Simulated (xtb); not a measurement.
xtb 6.7.1, GFN1-xTB: Rh(Cp)(CO)2 ([O+]#[C-]->[Rh+]<-[C-]#[O+].c1cc[cH-]c1), 15 atoms. The geometry is a generated start, not checked to be a minimum at this level.

```
Quantity                   Value
-----------------  -------------
run flags                 --grad
method                  GFN1-xTB
--acc                1 (default)
--etemp (K)        300 (default)
basis functions               56
valence electrons             54
```

```xyz
15

Rh     0.5621     0.6597     0.0045
C      0.2606    -1.5370     0.1920
C     -0.2258    -1.1857    -1.0913
C     -1.2604    -0.2370    -0.8915
C     -1.5330    -0.1467     0.5142
C     -0.5927    -0.9426     1.1819
H      0.9715    -2.3260     0.3957
H      0.0824    -1.6091    -2.0343
H     -1.9164     0.1376    -1.6653
H     -2.3860     0.3478     0.9537
H     -0.5850    -1.1813     2.2346
O      3.3064     1.1718     1.0868
C      2.2559     0.9522     0.6832
O      0.5293     3.4909    -0.9658
C      0.5313     2.4054    -0.5984
```

Charge 0 and multiplicity 1 are set for this test and not shown to be the ground state.

One run each on 1 thread. Values of broydamp tried: 0.02, 0.05, 0.1, 0.2, 0.4 (default), 0.6, 0.8, 1.

Task: Which value of broydamp needs the fewest SCC iterations, and what happens away from it?

Result: Fewest SCC iterations: 0.4 (default) with 11. The count rises to 23 at 0.02. All converge to one solution.

| broydamp | SCC iterations | end |
|---|---|---|
| 0.02 | 23 | same solution |
| 0.05 | 21 | same solution |
| 0.1 | 19 | same solution |
| 0.2 | 15 | same solution |
| 0.4 (default) | 11 | same solution |
| 0.6 | 13 | same solution |
| 0.8 | 15 | same solution |
| 1 | 18 | same solution |
